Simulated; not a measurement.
Output of an unnamed-code run (abridged):

```
WARN the atoms were moved onto the symmetric positions of the space group found under crystal.symmetry.tolerance 1.0e-5 (fractional …
WARN basis.ecutwfc = 420 eV, the default
WARN dft: RAYON_NUM_THREADS=1 ignored (pool sized by the plan → 1); use --threads N
Pseudopotentials: kind: paw
Pseudopotential: Ti, paw, valence charge 12
Pseudopotential: Pt, paw, valence charge 18
Crystal: 8 atoms, lattice volume = 127.162 Å³
Basis set: ecut = 420 eV, 2451 PW (Γ)
Bands: 80, of which v1, the nominal top of the filled ones, is band 66 counted from 1 (65 counted from 0)
Symmetry: 24 space group operations
Space group: P63/mmc (ITA 194), of the structure as read, at distance tolerance 5.0e-5 Å
k-points: 15 of 125
PAW frozen core: Ti, regenerated for the run's functional, and the local potential with it
PAW frozen core: Pt, regenerated for the run's functional, and the local potential with it
Initial density: superposition of atomic densities (chi_scale 0.1, normalization cell, long waves kept (reshape's long-wave potential 0.00 eV rms))
Initial wavefunctions: pseudopotential atomic-orbital guess
Eigensolver: davidson
Functional: x = slater, c = lda
SCF iter   1: F=—  HF=-78410.029841 eV  |F-HF|=—  |Δ(HF+E_count)|=         —  Δρ=3.98e-1  dr2=4.04e2  ethr=3.10e-3  ⟨swp⟩=4.3  Hψ=3377  notcnv=0  defer=1
all-band conjugate gradients solve this SCF's bands
preconditioner: auto → Kerker (q_TF=auto, 2.745 Å⁻¹)
SCF iter   2: F=—  HF=-78388.685966 eV  |F-HF|=—  |Δ(HF+E_count)|=    2.13e1  Δρ=1.45e-1  dr2=6.16e1  ethr=3.10e-3  ⟨swp⟩=2.9  Hψ=2541  notcnv=0  defer=65
SCF iter   3: F=—  HF=-78384.786202 eV  |F-HF|=—  |Δ(HF+E_count)|=    3.90e0  Δρ=2.00e-2  dr2=7.82e-1  ethr=3.10e-3  ⟨swp⟩=2.7  Hψ=2034  notcnv=0  defer=64
SCF iter   4: F=—  HF=-78384.680302 eV  |F-HF|=—  |Δ(HF+E_count)|=   1.06e-1  Δρ=6.30e-3  dr2=1.55e-1  ethr=5.92e-4  ⟨swp⟩=2.9  Hψ=2127  notcnv=0  defer=70
SCF iter   5: F=—  HF=-78384.654476 eV  |F-HF|=—  |Δ(HF+E_count)|=   2.58e-2  Δρ=1.92e-3  dr2=1.25e-2  ethr=1.17e-4  ⟨swp⟩=2.0  Hψ=1775  notcnv=0  defer=70
SCF iter   6: F=—  HF=-78384.652375 eV  |F-HF|=—  |Δ(HF+E_count)|=   2.10e-3  Δρ=4.23e-4  dr2=2.82e-4  ethr=9.49e-6  ⟨swp⟩=2.0  Hψ=1616  notcnv=0  defer=70
SCF iter   7: F=—  HF=-78384.652325 eV  |F-HF|=—  |Δ(HF+E_count)|=   5.05e-5  Δρ=1.04e-4  dr2=1.45e-5  ethr=2.14e-7  ⟨swp⟩=2.0  Hψ=1621  notcnv=0  defer=70
SCF iter   8: F=—  HF=-78384.652314 eV  |F-HF|=—  |Δ(HF+E_count)|=   1.05e-5  Δρ=2.69e-5  dr2=1.61e-6  ethr=1.10e-8  ⟨swp⟩=2.0  Hψ=1680  notcnv=0  defer=70
SCF iter   9: F=—  HF=-78384.652314 eV  |F-HF|=—  |Δ(HF+E_count)|=   1.46e-7  Δρ=7.79e-6  dr2=1.13e-7  ethr=1.22e-9  ⟨swp⟩=1.8  Hψ=1171  notcnv=0  defer=70
SCF iter  10: F=-78384.652314 eV  HF=-78384.652314 eV  |F-HF|=6.42e-9  |Δ(HF+E_count)|=   1.75e-8  Δρ=1.79e-6  dr2=7.30e-9  ethr=7.58e-11  ⟨swp⟩=8.9  Hψ=3927  notcnv=0
SCF 1 converged in 10 iterations: F = -78384.652314 eV  dr2 = 7.30e-9
SCF converged after 10 iterations
Free energy (F): -78384.652314 eV
Harris-Foulkes:  -78384.652314 eV  (|F-HF|=6.42e-9)
Internal energy: -78384.638185 eV  (E = F + TS)
E sigma→0 (E₀):  -78384.645249 eV
Entropy (-TS):   -0.014129 eV (-1.766 meV/atom)
Fermi energy:    19.931243 eV
--- Per-component energies (eV) ---
  E_band       = -1326.273261
  E_kinetic    = 4129.218378
  E_local      = -11027.980230  (includes V_loc(G=0)·N_el)
  E_nonlocal   = 1388.372698
  E_hartree    = 4193.284701
  E_xc         = -1615.371506
  E_vxc        = -1915.345691  (∫ρ·V_xc dr)
  E_paw        = -57224.425895  (= ΣΔE_a)
  E_vpaw       = -2287.111124  (= ΣTr[D̂ρ^β])
  E_aug_tail   = 0.006754  (compensation charges beyond the density's cutoff)
  E_ewald      = -18231.178434
  E_core_change = 3.435350  (= ΣΔE_core)
  E_smearing   = -0.014129  (= −TS)
  E_closure    = -0.000000  (closes the sum)
  Σ components = -78384.652314   (vs F -78384.652314, Δ=0.00e0)
--- Forces (eV/Å), atoms counted from 1 ---
  atom   1  Ti    -0.00000000    -0.00000000     0.00000000
  atom   2  Ti     0.00000000     0.00000000     0.00000000
  atom   3  Pt     0.00000000    -0.04451621     0.00000000
  atom   4  Pt    -0.00000000     0.04451621     0.00000000
  atom   5  Pt     0.03855217    -0.02225810     0.00000000
  atom   6  Pt    -0.03855217     0.02225810     0.00000000
  atom   7  Pt     0.03855217     0.02225811     0.00000000
  atom   8  Pt    -0.03855217    -0.02225811     0.00000000
  max |Σ_I F_I| component: 5.20e-17 eV/Å
--- Stress (GPa, compression-positive) ---
      -20.332523       0.000000       0.000000
        0.000000     -20.332523       0.000000
        0.000000       0.000000     -20.635089
  P = ⅓ Tr σ = -20.4334 GPa (-204.334 kbar)
  The stress holds the Pulay correction. Without it, at fixed plane waves, as pw.x and ABINIT print it: P = -20.4724 GPa
--- Band table (eV; the first three rows and the last of 15) ---
  k-point 0: bands = ["-78.7924", "-78.7761", "-78.7761", "-78.7746", "-78.7673", "-78.7673", "-37.2736", "-37.2721", "-32.9725", "-32.9505", "-32.9128", "-32.8848", "-32.8848", "-32.8671", "-32.8671", "-32.8556", "-32.8556", "-32.7984", "-32.7251", [...]
  k-point 1: bands = ["-78.7907", "-78.7763", "-78.7752", "-78.7752", "-78.7681", "-78.7681", "-37.2737", "-37.2724", "-32.9713", "-32.9528", "-32.9170", "-32.9170", "-32.8907", "-32.8847", "-32.8847", "-32.8081", "-32.8081", "-32.7893", "-32.7230", [...]
  k-point 2: bands = ["-78.7863", "-78.7808", "-78.7730", "-78.7730", "-78.7703", "-78.7703", "-37.2736", "-37.2731", "-32.9670", "-32.9597", "-32.9316", "-32.9316", "-32.9162", "-32.9162", "-32.8318", "-32.7653", "-32.7606", "-32.7547", "-32.7547", [...]
  k-point 14: bands = ["-78.7807", "-78.7789", "-78.7768", "-78.7745", "-78.7721", "-78.7708", "-37.2744", "-37.2743", "-32.9245", "-32.9140", "-32.9007", "-32.8842", "-32.8820", "-32.8714", "-32.8195", "-32.8125", "-32.8021", "-32.7986", [...]
```

The structure:

```xyz
8
Lattice="5.6695 0.0000 0.0000 -2.8348 4.9100 0.0000 0.0000 0.0000 4.5680" Properties=species:S:1:pos:R:3 pbc="T T T"
Ti     0.0000     3.2733     3.4260
Ti     2.8348     1.6367     1.1420
Pt     0.0000     1.6419     1.1420
Pt     2.8348     3.2680     3.4260
Pt     4.2476     0.8210     3.4260
Pt    -1.4128     4.0890     1.1420
Pt     1.4128     4.0890     1.1420
Pt     1.4220     0.8210     3.4260
```

Question: Reconstruct the input of this run.

Answer: Other spellings and defaults could give the same log, and not every line can be read from it. The input that was run (DFT, LDA (PW92), plane waves, PAW files made with PBE):

Unnamed-code input:
```yaml
crystal:
  lattice:
    - [5.669547, 0.000000, 0.000000]
    - [-2.834774, 4.909972, 0.000000]
    - [0.000000, 0.000000, 4.568032]
  atoms:
    - { symbol: Ti, position: [0.333333, 0.666667, 0.750000] }
    - { symbol: Ti, position: [0.666667, 0.333333, 0.250000] }
    - { symbol: Pt, position: [0.167205, 0.334410, 0.250000] }
    - { symbol: Pt, position: [0.832795, 0.665590, 0.750000] }
    - { symbol: Pt, position: [0.832795, 0.167205, 0.750000] }
    - { symbol: Pt, position: [0.167205, 0.832795, 0.250000] }
    - { symbol: Pt, position: [0.665590, 0.832795, 0.250000] }
    - { symbol: Pt, position: [0.334410, 0.167205, 0.750000] }
kpoints:
  mp_grid: { grid: [5, 5, 5] }
hamiltonian:
  xc: lda
  pseudopotentials: { paw: { folder: ./paw }, kind: paw }
scf:
  occupations: { method: gaussian, width: 0.0073 Ry }
output:
  forces: true
  eigenvalues: true
  stress: true
```

The starting cell comes from a database of computed structures (which also holds hypothetical and non-ambient phases and stackings), without a prior relaxation at this level. Its lattice was rescaled by a random factor within 2.5 % of one. Spin-orbit coupling is off. Spin polarisation is off. With a pressure of about -20 GPa the cell is away from its equilibrium volume at this level. The unnamed code's pressure includes its estimate of the finite-basis (Pulay) stress.

The unnamed code is a first-principles code.
